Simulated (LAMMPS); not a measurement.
Symmetric tilt boundaries about [001] in Cu (fcc) at 0 K, each the lowest of many starting structures.

Method: classical force field (static), pair style eam/alloy, file Cu_mishin1.eam.alloy (LAMMPS).

| rotation (°) | energy | Σ | excess volume | plane |
|---|---|---|---|---|
| 59.5 | 0.901 J/m² | 65 | 0.28 Å | (740) |
| 60.5 | 0.886 J/m² | 193 | 0.27 Å | (12 7 0) |
| 61.9 | 0.856 J/m² | 17 | 0.26 Å | (530) |
| 64.9 | 0.833 J/m² | 85 | 0.24 Å | (11 7 0) |
| 67.4 | 0.790 J/m² | 13 | 0.23 Å | (320) |
| 70 | 0.755 J/m² | 149 | 0.21 Å | (10 7 0) |
| 71.1 | 0.732 J/m² | 37 | 0.20 Å | (750) |
| 73.7 | 0.677 J/m² | 25 | 0.18 Å | (430) |
| 77.3 | 0.576 J/m² | 41 | 0.18 Å | (540) |
| 78.6 | 0.541 J/m² | 101 | 0.17 Å | (11 9 0) |
| 79.6 | 0.507 J/m² | 61 | 0.16 Å | (650) |
| 81.2 | 0.454 J/m² | 85 | 0.13 Å | (760) |
| 83.3 | 0.379 J/m² | 145 | 0.10 Å | (980) |
| 84 | 0.348 J/m² | 181 | 0.09 Å | (10 9 0) |
| 84.5 | 0.324 J/m² | 221 | 0.09 Å | (11 10 0) |

Caution (rows 79.6; 83.3; 84; 84.5): the lowest energy was reached by under three starts, so a lower structure may have been missed.
